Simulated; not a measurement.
Related cells compared by their band gap.

Cell A: Si3N4 (spinel, Fd-3m), 14 atoms in the cell; all four cells are built on one spinel prototype from a database of computed structures, with Si or Ge on its cation sites, and then relaxed, k-point mesh 8×8×8 on the run's own vectors.
```
N4Si3
1.0
    0.00000     3.89467     3.89467
    3.89467     0.00000     3.89467
    3.89467     3.89467     0.00000
Si N
6 8
Direct
  0.62500   0.62500   0.62500
  0.62500   0.12500   0.62500
  0.12500   0.62500   0.62500
  0.62500   0.62500   0.12500
  0.00000   0.00000   0.00000
  0.25000   0.25000   0.25000
  0.38246   0.38246   0.85263
  0.86754   0.86754   0.86754
  0.38246   0.85263   0.38246
  0.39737   0.86754   0.86754
  0.85263   0.38246   0.38246
  0.86754   0.39737   0.86754
  0.38246   0.38246   0.38246
  0.86754   0.86754   0.39737
```

Cell B: Si2GeN4 (spinel, Fd-3m), 14 atoms in the cell; a hypothetical ordering on the same prototype, with Si on the octahedral and Ge on the tetrahedral sites, k-point mesh 8×8×8 on the run's own vectors.
```
CELL_PARAMETERS angstrom
      0.00000     3.97707     3.97707
      3.97707     0.00000     3.97707
      3.97707     3.97707     0.00000
ATOMIC_POSITIONS crystal
  Si 0.62500 0.62500 0.62500
  Si 0.62500 0.12500 0.62500
  Si 0.12500 0.62500 0.62500
  Si 0.62500 0.62500 0.12500
  Ge 0.00000 0.00000 0.00000
  Ge 0.25000 0.25000 0.25000
  N  0.38676 0.38676 0.83971
  N  0.86324 0.86324 0.86324
  N  0.38676 0.83971 0.38676
  N  0.41029 0.86324 0.86324
  N  0.83971 0.38676 0.38676
  N  0.86324 0.41029 0.86324
  N  0.38676 0.38676 0.38676
  N  0.86324 0.86324 0.41029
```

Cell C: Si(GeN2)2 (spinel, Fd-3m), 14 atoms in the cell; a hypothetical ordering on the same prototype, with Ge on the octahedral and Si on the tetrahedral sites, k-point mesh 8×8×8 on the run's own vectors.
```
Ge2N4Si
1.0
    0.00000     4.06922     4.06922
    4.06922     0.00000     4.06922
    4.06922     4.06922     0.00000
Ge Si N
4 2 8
Cartesian
  5.08652   5.08652   5.08652
  3.05191   5.08652   3.05191
  5.08652   3.05191   3.05191
  3.05191   3.05191   5.08652
  0.00000   0.00000   0.00000
  2.03461   2.03461   2.03461
  5.05841   5.05841   3.08002
  7.09302   7.09302   7.09302
  5.05841   3.08002   5.05841
  7.09302   5.11463   5.11463
  3.08002   5.05841   5.05841
  5.11463   7.09302   5.11463
  3.08002   3.08002   3.08002
  5.11463   5.11463   7.09302
```

Cell D: Ge3N4 (spinel, Fd-3m), 14 atoms in the cell; the same prototype with Ge on all cation sites, k-point mesh 8×8×8 on the run's own vectors.
```
CELL_PARAMETERS angstrom
      0.00000     4.15638     4.15638
      4.15638     0.00000     4.15638
      4.15638     4.15638     0.00000
ATOMIC_POSITIONS crystal
  Ge 0.62500 0.62500 0.62500
  Ge 0.62500 0.12500 0.62500
  Ge 0.12500 0.62500 0.62500
  Ge 0.62500 0.62500 0.12500
  Ge 0.00000 0.00000 0.00000
  Ge 0.25000 0.25000 0.25000
  N  0.38321 0.38321 0.85037
  N  0.86679 0.86679 0.86679
  N  0.38321 0.85037 0.38321
  N  0.39963 0.86679 0.86679
  N  0.85037 0.38321 0.38321
  N  0.86679 0.39963 0.86679
  N  0.38321 0.38321 0.38321
  N  0.86679 0.86679 0.39963
```

Plane-wave PAW calculations with the program, its default PAW set, cutoff 420 eV. The structures are at rest with PBE; other levels are single points on them. HSE06 runs on coarser k-point meshes, which give the PBE gaps of the finer ones within 0.03 eV. Neutral cells; Fermi-Dirac smearing of at most 0.05 eV in the solids, energies taken to zero width. The lattices are those relaxed with PBE, so at other levels the solids can be strained, which adds to the spread. No structure search was made; lower ones may exist. Spin-orbit coupling is left out. A dispersion term ran beside these levels; it doesn't touch the electrons. Gaps are highest filled to lowest empty Kohn-Sham level on the run's k-point mesh, states of defects and surfaces included; edges off the mesh make the true gap smaller, and under 0.08 eV counts as none.

Question: Give the band gap (eV) at the level PBE, cell by cell.

Answer: 
```tsv
system	PBE
A	3.35 (indirect)
B	3.02 (indirect)
C	1.66 (direct)
D	1.88 (direct)
```

With PBE the value is lowest for C and highest for A.

Question: And at the other levels?

Answer: 
```json
[
 {"cell": "A", "HSE06": "4.65"},
 {"cell": "B", "HSE06": "4.45"},
 {"cell": "C", "HSE06": "2.87"},
 {"cell": "D", "HSE06": "3.19"}
]
```

With HSE06 the value is lowest for C and highest for A.
